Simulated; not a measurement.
Data:

```xyz
11
Lattice="5.5905 0.0000 0.0000 2.7952 4.8415 0.0000 2.7952 -1.6138 5.7497" Properties=species:S:1:pos:R:3 pbc="T T T"
K      5.5905     3.2277     1.9824
K      5.5905     0.0000     3.7673
Ca     0.0000     0.0000     0.0000
C      2.7952     1.6138     1.3270
C      8.3857     1.6138     4.4227
O      8.3857     0.3214     4.4219
O      2.7952     2.9062     1.3277
O      9.5049     2.2600     4.4219
O      1.6760     0.9676     1.3277
O      7.2664     2.2600     4.4219
O      3.9145     0.9676     1.3277
```

No spin polarisation.

Level of theory: plane-wave PAW DFT at the r2SCAN level (unnamed code 500 eV), no spin-orbit coupling, earlier PAW set. Settings: 6×6×6 k-points, 0.05 eV Fermi–Dirac smearing.

Q: Predict the band gap and gap character.

A: 
```json
{
  "band_gap": "4.87 eV",
  "gap_character": "direct at Γ"
}
```

The cells carry an imposed strain or load. Stability against distortions was not tested. The cell was made from K$_{2}$CaC$_{2}$O$_{6}$ (space group R-3m, No. 166) by this change: biaxial strain +3.89 %, plane normal [001], relaxed out of plane.
